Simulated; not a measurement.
Adsorption energy and surface dipole of O on monolayer 1H WS2, one in a 3x3 cell, started at the site 'top S', worked from the runs' numbers; total energies count from the potentials' own zero.

Host crystal: monolayer 1H WS2, with a band gap (PBE, scalar-relativistic without spin-orbit coupling).

Method: PBE (plane waves to 420 eV, PAW).

Model: 28-atom slab, 2x2x1 mesh, Fermi-Dirac 0.01 eV, dipole correction, 1 atoms held, the rest relaxed; held to the part of the start's symmetry that mesh and held atoms allow; spin-polarised, no spin-orbit, no U, no dispersion correction. The starting moment vanished. At the end it is bonded to S. In PBE it is, or lies within 0.03 eV of, the lowest of the starts that converged.

```json
[
 {"quantity": "slab with the adsorbate", "value": "-110288.207 eV"},
 {"quantity": "clean slab, same cell and mesh", "value": "-109722.909 eV"},
 {"quantity": "reference, ½ O2(g)", "value": "-564.968 eV"},
 {"quantity": "area of the cell", "value": "79.19 Å²"},
 {"quantity": "change of the step from the bottom to the top vacuum level", "value": "0.535 eV"}
]
```

Q: What is the adsorption energy against this reference?

A: E(slab + adsorbate) − E(slab) − E(reference) = -0.33 eV, so in this state the adsorbate is more stable than in the reference, at a coverage of 1.26 a nm².

Q: What dipole does adsorption add to the slab along the outward normal (Helmholtz relation, ε₀ = 0.005526 e/(V·Å))?

A: p = −ε₀·A·ΔV = -0.234 e·Å = -1.12 D; its negative end points to the vacuum, which raises the vacuum level.
